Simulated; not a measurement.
System: GaAsO4 (P3₁21, No. 152). Method: LDA (plane waves, PAW).

Numerical settings: plane-wave cutoff 520 eV, 12×12×4 k mesh (along the axes of the cell as run), Fermi–Dirac smearing 0.01 eV, scalar-relativistic PAW data made under PBE.

Cell (relaxed at this level):

```xyz
18
Lattice="2.4486 -4.2411 0.0000 2.4486 4.2411 0.0000 0.0000 0.0000 11.2986" Properties=species:S:1:pos:R:3 pbc="T T T"
Ga     1.0925    -1.8923     3.7662
Ga     1.0925     1.8923     7.5324
Ga     2.7121     0.0000     0.0000
As     1.0858    -1.8806     9.4155
As     1.0858     1.8806     1.8831
As     2.7256     0.0000     5.6493
O      1.7614    -0.2920     4.2977
O      1.8208    -2.5696     8.0639
O      3.7636    -1.3794     0.5315
O      1.7614     0.2920     7.0009
O      3.7636     1.3794    10.7671
O      1.8208     2.5696     3.2347
O      1.7012    -0.3703     9.8246
O      1.9187    -2.5827     2.2922
O      3.7259    -1.2881     6.0584
O      1.7012     0.3703     1.4740
O      3.7259     1.2881     5.2402
O      1.9187     2.5827     9.0064
```

Task: Estimate the bulk modulus B0, band gap, smallest direct gap on the k points sampled and pressure derivative B′ of the bulk modulus that the calculation returns.

Result: 
- bulk modulus B0 = 36.0 GPa
- band gap = 3.42 eV (indirect)
- smallest direct gap on the k points sampled = 3.49 eV
- pressure derivative B′ of the bulk modulus = 3.9

Note: the relaxation could not lower the start's symmetry, so the cell can be a saddle point above a distorted one; the bulk modulus comes from volumes at which shape and atoms were relaxed.

Spin–orbit coupling is not included.

Static lattice: no zero-point or thermal effects.

It cost about 2.2 core-hours (a rough figure) of CPU time.
